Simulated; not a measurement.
## Magnetic orders in MnCl2

Base system: MnCl2 (space group R-3m, No. 166; ferromagnetic; layered, stacked along the Cartesian z axis).

```xyz
3
Lattice="1.8347 1.0593 5.8109 -1.8347 1.0593 5.8109 0.0000 -2.1186 5.8109" Properties=species:S:1:pos:R:3 pbc="T T T"
Mn     0.0000     0.0000     0.0000
Cl     0.0000     0.0000    13.0086
Cl     0.0000     0.0000     4.4240
```

Each order is relaxed in cell and atoms; arrows give the starting signs on the magnetic atoms.

Method: r2SCAN+rVV10, no SOC.

Notes on the quantities. space group: of the atoms, moments ignored.

```csv
case,band gap,space group,volume per atom
base,2.72 eV,R-3m (No. 166),22.59 Å³
non-magnetic,zero,R-3m (No. 166),18.32 Å³
"↑↓ start, q = (0, 1/2, 1/2), 6 atoms",3.05 eV,C2/m (No. 12),22.50 Å³
"↑↓ start, q = (0, 0, 1/2), 6 atoms",3.01 eV,C2/m (No. 12),22.49 Å³
```

The magnetic state is the one reached from the starting moments; the real material's order can differ, and small cells can't hold many antiferromagnetic ones. Whether these cells are dynamically stable was not tested. No Hubbard U is applied, and correlation can decide whether such a compound is a metal. The ferromagnetic base's gap joins edges of opposite spin (a spin-flip gap); in the ↑↓ cells both spins have the same band edges. Spin-polarised in the final run: base, ↑↓ start, q = (0, 1/2, 1/2), 6 atoms and ↑↓ start, q = (0, 0, 1/2), 6 atoms; the other runs are not.
